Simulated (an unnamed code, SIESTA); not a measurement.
An unnamed-code input for a self-consistent single point of K2SnHgSe4 (I-42m, 8 atoms in the cell) (DFT, PBEsol, plane waves, PAW files made with PBE):

Unnamed-code input:
```yaml
# K2SnHgSe4
crystal:
  lattice:
    - [-3.973095, 3.973095, 3.442954]
    - [3.973095, -3.973095, 3.442954]
    - [3.973095, 3.973095, -3.442954]
  atoms:
    - { symbol: K, position: [0.500000, 0.000000, 0.500000] }
    - { symbol: K, position: [0.000000, 0.500000, 0.500000] }
    - { symbol: Sn, position: [0.500000, 0.500000, 0.000000] }
    - { symbol: Hg, position: [0.000000, 0.000000, 0.000000] }
    - { symbol: Se, position: [0.901820, 0.559380, 0.000000] }
    - { symbol: Se, position: [0.440620, 0.440620, 0.342440] }
    - { symbol: Se, position: [0.559380, 0.901820, 0.000000] }
    - { symbol: Se, position: [0.098180, 0.098180, 0.657560] }
kpoints:
  mp_grid:
    grid: [3, 3, 3]
hamiltonian:
  xc: pbesol
  pseudopotentials:
    paw: { folder: ./paw }
    kind: paw
scf:
  occupations:
    method: fermi_dirac
    width: 0.0015 Ry
output:
  forces: true
  eigenvalues: true
  stress: true
```

### Question
Give the SIESTA input for the same structure, mesh, smearing and functional.

### Answer
This is the input that was run; spellings and numerical settings could be chosen otherwise.

```
# files in the folder: K.psml Sn.psml Hg.psml Se.psml (PseudoDojo PBEsol standard)
SystemName  K2SnHgSe4
SystemLabel k2snhgse4

NumberOfAtoms                8
NumberOfSpecies              4
%block ChemicalSpeciesLabel
  1 19 K
  2 50 Sn
  3 80 Hg
  4 34 Se
%endblock ChemicalSpeciesLabel
LatticeConstant              1.0 Bohr
%block LatticeVectors
    -7.508061417    7.508061417    6.506240120
     7.508061417   -7.508061417    6.506240120
     7.508061417    7.508061417   -6.506240120
%endblock LatticeVectors
AtomicCoordinatesFormat      Ang
%block AtomicCoordinatesAndAtomicSpecies
     0.000000000    3.973095000    0.000000000  1
     3.973095000    0.000000000    0.000000000  1
     0.000000000    0.000000000    3.442954000  2
     0.000000000    0.000000000    0.000000000  3
    -1.360546652    1.360546652    5.030844385  4
     1.360546652    1.360546652    1.855063615  4
     1.360546652   -1.360546652    5.030844385  4
     2.612548348    2.612548348   -1.587890385  4
%endblock AtomicCoordinatesAndAtomicSpecies

XC.functional                GGA
XC.authors                   PBEsol
PAO.BasisSize                TZP
PAO.EnergyShift              0.005 Ry
MeshCutoff                   400 Ry
%block kgrid.MonkhorstPack
    3   0   0  0.0
    0   3   0  0.0
    0   0   3  0.0
%endblock kgrid.MonkhorstPack
OccupationFunction           FD
ElectronicTemperature        20.0 meV

MaxSCFIterations             150
SCF.Mixer.Method             Pulay
SCF.Mixer.Weight             0.2
SCF.Mixer.History            6
SCF.DM.Tolerance             1.0E-04
Diag.ParallelOverK           true
WriteForces                  true
```

Basis, cutoffs, solver keys and any potentials are the target program's own. This input uses DFT, GGA PBEsol, numerical atomic orbitals TZP, PseudoDojo PBEsol standard norm-conserving potentials (rewritten from UPF to PSML). The width in Ry is rounded to four decimals.

The starting cell comes from a database of computed structures (which also holds hypothetical and non-ambient phases and stackings), without a prior relaxation at this level. Its lattice was rescaled by a random factor within 2.5 % of one. For this run, on top of that: lattice scaled by 0.98.
